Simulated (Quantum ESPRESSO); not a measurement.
Troubleshooting Quantum ESPRESSO: a failed run on GaN (P6_3mc, 12 atoms in the cell). The aim is a self-consistent single point with DFT, PBEsol, plane waves, GBRV 1.5 ultrasoft (PBESOL) pseudopotentials.

The input file:

```fortran
&CONTROL
 calculation = 'scf'
 outdir = './tmp'
 pseudo_dir = './'
 tprnfor = .true.
 tstress = .true.
/
&SYSTEM
 ibrav = 4
 celldm(1) = 6.08920313
 celldm(3) = 4.9069581735
 nat = 12
 ntyp = 2
 ecutwfc = 50
 ecutrho = 50
 occupations = 'smearing'
 smearing = 'fermi-dirac'
 degauss = 0.0073499
/
&ELECTRONS
 conv_thr = 1.0d-10
 mixing_beta = 0.5
/
ATOMIC_SPECIES
Ga    69.7230  ga_pbesol_v1.4.uspp.F.UPF
N     14.0070  n_pbesol_v1.2.uspp.F.UPF
ATOMIC_POSITIONS {crystal}
Ga    0.00000000    0.00000000    0.00000000
Ga    0.00000000    0.00000000    0.50000000
Ga    0.66666667    0.33333333    0.83325000
Ga    0.33333333    0.66666667    0.33325000
Ga    0.66666667    0.33333333    0.16650000
Ga    0.33333333    0.66666667    0.66650000
N     0.00000000    0.00000000    0.87460000
N     0.00000000    0.00000000    0.37460000
N     0.66666667    0.33333333    0.70785000
N     0.33333333    0.66666667    0.20785000
N     0.66666667    0.33333333    0.04150000
N     0.33333333    0.66666667    0.54150000
K_POINTS {automatic}
5 5 1  1 1 1
```

Output, abridged:

```
 %%%%%%%%%%%%%%%%%%%%%%%%%%%%%%%%%%%%%%%%%%%%%%%%%%%%%%%%%%%%%%%%%%%%%%%%%%%%%%
     Error in routine set_cutoff (1):
     ecutrho <= ecutwfc?!?
 %%%%%%%%%%%%%%%%%%%%%%%%%%%%%%%%%%%%%%%%%%%%%%%%%%%%%%%%%%%%%%%%%%%%%%%%%%%%%%

     stopping ...
```

Read the log: what does the program object to, and what is the fix?

The fault is a density cutoff or grid that is too coarse; here the program stops on it instead of giving results. To fix it, restore the density cutoff. The program stopped before any SCF iteration.

An input that runs soundly differs in these lines (not the only fix; some lines may just follow from the change or write a value another way):
```diff
- ecutrho = 50
+ ecutrho = 250
```

With that input, the run converged in 13 iterations: free energy E − TS -35524.6775 eV; top of the valence band (on the code's own zero) 9.98 eV; gap on the k-point mesh 2.94 eV; pressure -6.90 GPa; largest force (vector length) 0.083 eV/Å (DFT, PBEsol, plane waves, GBRV 1.5 ultrasoft (PBESOL) pseudopotentials).

On the sound input: the starting cell was generated: these elements placed on a structure prototype, without a prior relaxation; it need not be a known phase or ordering of this composition. Its lattice was rescaled by a random factor within 2.5 % of one. With a pressure of about -7 GPa the cell is away from its equilibrium volume at this level. The shifted mesh does not hold Γ, so a gap read on it misses any band edge there.
